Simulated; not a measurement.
F interstitial in rock-salt LiF (start: void with 4F4Li nearest; 64-site cell, 2×2×2 shifted sampling). All values below come from PBE, PAW (plane waves to 420 eV). Total energies of the localised charge states, counted from that of charge +1, and their image corrections (point charge with alignment); the host's valence-band maximum lies at 0.763 eV on the cells' energy zero and its gap is 8.83 eV.

```csv
charge,moment (μB),E − E(first) (eV),correction (eV)
+1,not spin-polarised,0.000,0.395
0,1.0,1.321,0.000
−1,not spin-polarised,3.977,0.068
```

### Question
Derive the transition levels above the valence-band maximum and say which of them are thermodynamic.

### Answer
A level is the Fermi energy at which two charges have equal formation energy: ε(q/q′) = [E(q′) + corr(q′) − E(q) − corr(q)] / (q − q′) − E_VBM.
ε(+1/0) = [(1.321 + 0.000) − (0.000 + 0.395)] / 1 − 0.763 = 0.16 eV
ε(0/−1) = [(3.977 + 0.068) − (1.321 + 0.000)] / 1 − 0.763 = 1.96 eV
Thermodynamic levels at least 0.1 eV inside the gap: (+1/0) at 0.16 eV; (0/−1) at 1.96 eV. Both rest on the image corrections in this one small cell. The correction of charge +1 is larger than the height of (+1/0) above the valence band, so whether that level truly lies in the gap isn't settled; (0/−1) lies clearly inside. Only the charges listed were compared. The geometries come from one start. Flagged in the runs: a doubtful potential alignment.
